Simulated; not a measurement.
Start of a relaxation of Pt 12R (hcch) (a stacking that need not occur in nature):

```xyz
12
Lattice="2.8086 0.0000 0.0000 -1.4043 2.4324 0.0000 0.0000 0.0000 27.5190" Properties=species:S:1:pos:R:3 pbc="T T T"
Pt     0.0000     0.0000     0.0000
Pt     0.0000     3.2431     2.2933
Pt     0.0000     1.6216     4.5865
Pt     0.0000     0.0000     6.8797
Pt     0.0000     1.6216     9.1730
Pt     0.0000     0.0000    11.4663
Pt     0.0000     3.2431    13.7595
Pt     0.0000     1.6216    16.0527
Pt     0.0000     3.2431    18.3460
Pt     0.0000     1.6216    20.6393
Pt     0.0000     0.0000    22.9325
Pt     0.0000     3.2431    25.2258
```

The numbers are results of PBE (plane waves to 420 eV, PAW), not measurements. No spin–orbit coupling. Its k-point mesh 27×27×4, Fermi–Dirac width 0.1 eV.

Held fixed: nothing of the cell; free forces relaxed under 0.01 eV/Å.

Question: What does it relax into, and how much energy is released?

Answer: The energy falls by 0.044 eV, and the end has space group R-3m, which the start had and the run cannot lower.

```xyz
12
Lattice="2.7914 0.0000 0.0000 -1.3957 2.4174 0.0000 0.0000 0.0000 27.9398" Properties=species:S:1:pos:R:3 pbc="T T T"
Pt     0.0000     0.0000     0.0152
Pt     0.0000     3.2232     2.3437
Pt     0.0000     1.6116     4.6412
Pt     0.0000     0.0000     6.9697
Pt     0.0000     1.6116     9.3285
Pt     0.0000     0.0000    11.6570
Pt     0.0000     3.2232    13.9545
Pt     0.0000     1.6116    16.2830
Pt     0.0000     3.2232    18.6417
Pt     0.0000     1.6116    20.9702
Pt     0.0000     0.0000    23.2677
Pt     0.0000     3.2232    25.5962
```
